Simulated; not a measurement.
Start of a relaxation of (GaP)4/(GaAs)11 zinc blende (111) superlattice on GaP:

```xyz
30
Lattice="3.8935 0.0000 0.0000 -1.9468 3.3719 0.0000 0.0000 0.0000 50.2714" Properties=species:S:1:pos:R:3 pbc="T T T"
Ga     0.0000     0.0000     0.0000
P      0.0000     0.0000     2.3841
Ga     0.0000     2.2479     3.1788
P      0.0000     2.2479     5.5629
Ga     1.9467     1.1240     6.3576
P      1.9467     1.1240     8.7417
Ga     0.0000     0.0000     9.5364
P      0.0000     0.0000    11.9205
Ga     0.0000     2.2479    12.7152
As     0.0000     2.2479    15.2759
Ga     1.9467     1.1240    16.1294
As     1.9467     1.1240    18.6901
Ga     0.0000     0.0000    19.5436
As     0.0000     0.0000    22.1043
Ga     0.0000     2.2479    22.9578
As     0.0000     2.2479    25.5185
Ga     1.9467     1.1240    26.3720
As     1.9467     1.1240    28.9327
Ga     0.0000     0.0000    29.7862
As     0.0000     0.0000    32.3469
Ga     0.0000     2.2479    33.2004
As     0.0000     2.2479    35.7610
Ga     1.9467     1.1240    36.6146
As     1.9467     1.1240    39.1752
Ga     0.0000     0.0000    40.0288
As     0.0000     0.0000    42.5894
Ga     0.0000     2.2479    43.4430
As     0.0000     2.2479    46.0036
Ga     1.9467     1.1240    46.8572
As     1.9467     1.1240    49.4178
```

All values below come from PBE (plane waves to 420 eV, PAW). No spin–orbit coupling. Its k-point mesh 9×9×1, Fermi–Dirac width 0.01 eV.

Held fixed: cell quantities a, b, angles; free forces relaxed under 0.02 eV/Å.

Q: What does it relax into, and how much energy is released?

A: The energy falls by 0.236 eV, and the end has space group P3m1, which the start had and the run cannot lower.

```xyz
30
Lattice="3.8935 0.0000 0.0000 -1.9468 3.3719 0.0000 0.0000 0.0000 49.8733" Properties=species:S:1:pos:R:3 pbc="T T T"
Ga     0.0000     0.0000    -0.0310
P      0.0000     0.0000     2.3514
Ga     0.0000     2.2479     3.1448
P      0.0000     2.2479     5.5329
Ga     1.9468     1.1240     6.3258
P      1.9468     1.1240     8.7133
Ga     0.0000     0.0000     9.5062
P      0.0000     0.0000    11.8951
Ga     0.0000     2.2479    12.6857
As     0.0000     2.2479    15.1653
Ga     1.9468     1.1240    16.0661
As     1.9468     1.1240    18.5410
Ga     0.0000     0.0000    19.4432
As     0.0000     0.0000    21.9187
Ga     0.0000     2.2479    22.8212
As     0.0000     2.2479    25.2966
Ga     1.9468     1.1240    26.1990
As     1.9468     1.1240    28.6745
Ga     0.0000     0.0000    29.5768
As     0.0000     0.0000    32.0523
Ga     0.0000     2.2479    32.9546
As     0.0000     2.2479    35.4302
Ga     1.9468     1.1240    36.3326
As     1.9468     1.1240    38.8081
Ga     0.0000     0.0000    39.7106
As     0.0000     0.0000    42.1861
Ga     0.0000     2.2479    43.0884
As     0.0000     2.2479    45.5635
Ga     1.9468     1.1240    46.4652
As     1.9468     1.1240    48.9386
```
